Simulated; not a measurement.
Functionals compared on CH3 on monolayer 1H MoS2, one in a 3x3 cell, started at the site 'top S', in the program (plane waves, PAW). The structure was relaxed with PBE; the other rows are single points on it, each with its references at the same level. Cutoff 420 eV (500 eV for r2SCAN). The points keep PBE's geometry, so the relaxation of a polaron and the settling of charge on one site are left out.

Model: 31-atom slab, 2x2x1 mesh, Fermi-Dirac 0.01 eV, dipole correction, 1 atoms held, the rest relaxed; no symmetry held; spin-polarised, no spin-orbit, no U, no dispersion correction. The starting moment vanished: the cell has an odd number of electrons, and on this coarse mesh the odd one goes in pairs into bands that are filled at only some of the k-points. The zero moments are thus no sign of a closed shell, and the adsorption energies aren't converged with the mesh. At the end it is bonded to S. In PBE it is, or lies within 0.03 eV of, the lowest of the starts that converged. These notes are the PBE run's. RPBE: The program's check for a lower electronic state was not made. r2SCAN: The program's check for a lower electronic state was not made. Adsorption energies are against CH4(g) − ½ H2(g). A negative adsorption energy means that the adsorbate is more stable on the surface than in its reference.

```
functional  adsorption energy (eV)  magnetic moment of the cell (μB)  rough cost of the single point
----------  ----------------------  --------------------------------  ------------------------------
PBE                           2.22                              0.00                               –
RPBE                          2.47                              0.00   around 5 core-minutes (rough)
r2SCAN                           …                              0.00         roughly 17 core-minutes
```

**Question.** Complete the blanks.

**Answer.** 
- r2SCAN, adsorption energy (eV): 2.10

The program is a first-principles code.
